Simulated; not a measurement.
Functionals compared on the (10-10) surface of beta Ge3N4 in its 1x1 cell (cut with top plane N, bottom plane N), outermost plane spacing 1.01 Å in the ideal cut (in the relaxation 4 Ge–N bonds formed; 2 Ge–N bonds broke), in the program (plane waves, PAW). The structure was relaxed with PBE; the other rows are single points on it, each with its references at the same level. Cutoff 420 eV (500 eV for r2SCAN). HSE06 used the coarser mesh 5x2x1.

Set-up: 28 atoms, Ge12N16, 13.7 Å thick at the start; mesh 8x3x1; 0.025 eV smearing; dipole correction on; all atoms relaxed; start symmetry kept, larger cells not searched; no spin, no spin-orbit, no U. These notes are the PBE run's.

```csv
functional,surface energy (J/m²),ionisation potential (eV),rough cost of the single point
PBE,1.49,7.38,–
LDA,1.85,7.66,about 2.2 core-minutes (a rough figure)
PBEsol,…,…,roughly 2.2 core-minutes
RPBE,1.31,7.28,around 2.2 core-minutes (rough)
r2SCAN,1.83,7.79,roughly 3 core-minutes
HSE06,1.80,8.51,about 29 core-minutes (a rough figure)
```

Q: What belongs in the gaps?

A: 
- PBEsol, surface energy (J/m²): 1.62
- PBEsol, ionisation potential (eV): 7.40

The program is a quantum-chemistry and plane-wave code.
